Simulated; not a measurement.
Cell and atoms of molten Si$_{20}$O$_{47}$Hf$_{4}$: The frame is taken from the liquid, at a set temperature of 3500 K (mean kinetic temperature of the stretch 4034 K), run with the CHGNet potential and a short-range wall. O atoms were pushed apart under 1.9 Å during the dynamics, to hinder bonds among them. The volume is set by the preparation, not predicted. It is a model cell: composition and starting density were chosen by hand, and all elements were melted together. Formal charges leave 2 electrons over. The stretch lasted under a few ps.

```yaml
crystal:
  lattice:
    - [10.17413, 0.00000, 0.00000]
    - [0.00000, 10.17413, 0.00000]
    - [0.00000, 0.00000, 10.17413]
  atoms:
    - { symbol: Si, position: [0.85635, 0.90093, 0.54587] }
    - { symbol: Si, position: [0.48583, 0.73403, 0.15111] }
    - { symbol: Si, position: [0.24348, 0.35335, 0.46251] }
    - { symbol: Si, position: [0.97593, 0.63213, 0.00700] }
    - { symbol: Si, position: [0.04260, 0.09514, 0.50998] }
    - { symbol: Si, position: [0.98850, 0.49634, 0.29549] }
    - { symbol: Si, position: [0.76487, 0.48066, 0.48481] }
    - { symbol: Si, position: [0.53799, 0.00931, 0.02976] }
    - { symbol: Si, position: [0.22008, 0.08079, 0.92415] }
    - { symbol: Si, position: [0.24185, 0.35731, 0.78034] }
    - { symbol: Si, position: [0.95576, 0.36263, 0.97734] }
    - { symbol: Si, position: [0.24880, 0.67271, 0.36049] }
    - { symbol: Si, position: [0.93460, 0.92801, 0.02221] }
    - { symbol: Si, position: [0.31257, 0.88154, 0.58847] }
    - { symbol: Si, position: [0.04201, 0.90846, 0.32395] }
    - { symbol: Si, position: [0.55486, 0.24281, 0.44102] }
    - { symbol: Si, position: [0.29754, 0.54515, 0.00278] }
    - { symbol: Si, position: [0.97928, 0.34477, 0.68343] }
    - { symbol: Si, position: [0.63025, 0.29203, 0.18534] }
    - { symbol: Si, position: [0.21033, 0.27957, 0.15402] }
    - { symbol: O, position: [0.66806, 0.53603, 0.82485] }
    - { symbol: O, position: [0.68177, 0.33938, 0.41916] }
    - { symbol: O, position: [0.41013, 0.69315, 0.27615] }
    - { symbol: O, position: [0.05166, 0.05707, 0.35375] }
    - { symbol: O, position: [0.29292, 0.41547, 0.10305] }
    - { symbol: O, position: [0.08004, 0.38927, 0.82349] }
    - { symbol: O, position: [0.40303, 0.95619, 0.69442] }
    - { symbol: O, position: [0.94319, 0.75353, 0.93408] }
    - { symbol: O, position: [0.64144, 0.58181, 0.49632] }
    - { symbol: O, position: [0.07157, 0.01186, 0.91205] }
    - { symbol: O, position: [0.83778, 0.51453, 0.33593] }
    - { symbol: O, position: [0.19124, 0.99060, 0.57120] }
    - { symbol: O, position: [0.83814, 0.05313, 0.04538] }
    - { symbol: O, position: [0.58457, 0.14821, 0.55924] }
    - { symbol: O, position: [0.27112, 0.52293, 0.45814] }
    - { symbol: O, position: [0.64998, 0.92216, 0.89969] }
    - { symbol: O, position: [0.21043, 0.24940, 0.33980] }
    - { symbol: O, position: [0.03213, 0.87958, 0.17345] }
    - { symbol: O, position: [0.32325, 0.48735, 0.84793] }
    - { symbol: O, position: [0.05189, 0.31543, 0.11460] }
    - { symbol: O, position: [0.19915, 0.82684, 0.37947] }
    - { symbol: O, position: [0.26386, 0.20161, 0.82351] }
    - { symbol: O, position: [0.58955, 0.43531, 0.13262] }
    - { symbol: O, position: [0.02706, 0.24780, 0.55500] }
    - { symbol: O, position: [0.68197, 0.71104, 0.09974] }
    - { symbol: O, position: [0.84355, 0.80330, 0.67696] }
    - { symbol: O, position: [0.91792, 0.03136, 0.56725] }
    - { symbol: O, position: [0.86566, 0.30011, 0.83074] }
    - { symbol: O, position: [0.90138, 0.46576, 0.58457] }
    - { symbol: O, position: [0.93208, 0.50024, 0.91653] }
    - { symbol: O, position: [0.40446, 0.66494, 0.01557] }
    - { symbol: O, position: [0.58455, 0.78394, 0.73765] }
    - { symbol: O, position: [0.81956, 0.33281, 0.04553] }
    - { symbol: O, position: [0.62648, 0.16795, 0.09134] }
    - { symbol: O, position: [0.21654, 0.12718, 0.09621] }
    - { symbol: O, position: [0.39353, 0.74618, 0.54016] }
    - { symbol: O, position: [0.93538, 0.82900, 0.42813] }
    - { symbol: O, position: [0.93922, 0.62468, 0.15219] }
    - { symbol: O, position: [0.41636, 0.05722, 0.91542] }
    - { symbol: O, position: [0.57581, 0.17132, 0.29699] }
    - { symbol: O, position: [0.69554, 0.90750, 0.51477] }
    - { symbol: O, position: [0.21133, 0.39997, 0.62506] }
    - { symbol: O, position: [0.65061, 0.18490, 0.84381] }
    - { symbol: O, position: [0.40857, 0.30642, 0.47392] }
    - { symbol: O, position: [0.53307, 0.89064, 0.13516] }
    - { symbol: O, position: [0.16078, 0.60899, 0.99123] }
    - { symbol: O, position: [0.12549, 0.59621, 0.28844] }
    - { symbol: Hf, position: [0.58647, 0.76274, 0.55159] }
    - { symbol: Hf, position: [0.71353, 0.72587, 0.92287] }
    - { symbol: Hf, position: [0.57241, 0.01220, 0.73731] }
    - { symbol: Hf, position: [0.70550, 0.34387, 0.91903] }
```

Level of theory: PBE, scalar-relativistic without spin-orbit coupling (plane waves to 420 eV, PAW). Sampling: the zone centre alone; Fermi-Dirac width 0.1 eV; no spin polarisation.

Q: What static pressure (without the ions' kinetic part) does the frame have on this sampling and cutoff?

A: -2.76 GPa

Q: List the forces that the calculation returns.

A: 
| atom | Fx | Fy | Fz |
|---|---|---|---|
| Si1 | -4.35 | -9.34 | 3.23 |
| Si2 | 2.81 | -0.77 | -4.68 |
| Si3 | 5.21 | 3.41 | -0.02 |
| Si4 | 6.91 | -7.75 | 1.85 |
| Si5 | 4.04 | -0.75 | -0.14 |
| Si6 | 1.55 | 2.53 | -2.46 |
| Si7 | -0.55 | -1.15 | -2.69 |
| Si8 | 3.03 | 2.61 | -2.42 |
| Si9 | 0.62 | 0.63 | 2.61 |
| Si10 | -0.17 | 2.63 | 0.31 |
| Si11 | 3.05 | -3.56 | 0.40 |
| Si12 | 0.86 | -3.81 | 0.51 |
| Si13 | 3.02 | 2.64 | 1.40 |
| Si14 | -1.47 | 1.41 | -0.78 |
| Si15 | 0.42 | -5.99 | 1.17 |
| Si16 | -1.29 | -0.70 | 1.54 |
| Si17 | 0.67 | -1.22 | -1.63 |
| Si18 | -2.14 | 2.28 | 1.13 |
| Si19 | -2.12 | -0.90 | 2.20 |
| Si20 | -1.43 | 0.74 | 1.71 |
| O21 | 0.98 | 0.57 | 2.78 |
| O22 | 2.12 | 2.85 | 1.17 |
| O23 | -2.22 | -0.40 | 2.42 |
| O24 | 0.02 | 3.17 | 1.37 |
| O25 | 0.00 | -1.95 | 0.84 |
| O26 | 1.49 | -2.94 | -2.45 |
| O27 | -3.08 | -1.00 | -1.65 |
| O28 | -3.40 | 8.68 | -2.48 |
| O29 | 1.26 | 0.24 | 0.80 |
| O30 | 1.31 | -0.56 | 0.44 |
| O31 | -1.17 | 0.03 | 2.69 |
| O32 | -1.16 | 0.68 | -0.10 |
| O33 | 2.04 | -3.74 | -0.50 |
| O34 | -0.01 | -2.36 | 2.87 |
| O35 | 0.25 | 2.04 | -2.37 |
| O36 | -1.64 | 1.75 | 3.82 |
| O37 | -0.45 | 1.61 | -2.55 |
| O38 | -1.53 | 0.36 | -3.92 |
| O39 | -0.25 | -2.77 | -0.10 |
| O40 | -0.11 | 0.99 | -1.97 |
| O41 | -0.65 | 0.04 | -0.31 |
| O42 | -1.09 | 1.08 | -0.39 |
| O43 | 0.76 | -2.25 | 0.23 |
| O44 | 0.29 | 0.01 | 1.12 |
| O45 | -3.62 | -0.59 | 2.21 |
| O46 | 0.50 | 1.28 | -1.29 |
| O47 | 0.72 | 5.51 | 2.27 |
| O48 | 5.88 | -1.19 | -4.51 |
| O49 | -0.43 | -1.95 | 1.38 |
| O50 | -1.03 | 6.99 | 1.63 |
| O51 | 2.06 | 1.18 | 2.49 |
| O52 | -0.17 | 0.08 | -0.64 |
| O53 | 4.03 | -1.28 | 9.10 |
| O54 | -1.45 | -2.94 | -4.52 |
| O55 | 1.48 | 0.66 | -1.98 |
| O56 | -3.82 | 2.13 | -0.33 |
| O57 | 1.71 | 0.90 | -2.68 |
| O58 | -0.63 | -1.84 | 2.26 |
| O59 | 0.38 | -1.82 | 2.90 |
| O60 | -0.86 | 2.40 | 0.86 |
| O61 | 0.24 | 2.48 | -1.55 |
| O62 | -0.22 | -2.99 | 0.86 |
| O63 | -2.40 | -2.91 | -2.45 |
| O64 | -1.10 | 0.39 | -0.17 |
| O65 | -2.20 | 0.76 | 0.50 |
| O66 | -4.98 | 1.73 | 0.43 |
| O67 | -0.21 | 0.62 | -0.08 |
| Hf68 | 1.98 | -4.10 | 1.75 |
| Hf69 | -0.83 | -2.09 | -6.82 |
| Hf70 | 3.89 | 3.65 | -0.11 |
| Hf71 | -11.32 | 3.87 | -6.51 |
(forces in eV/Å)
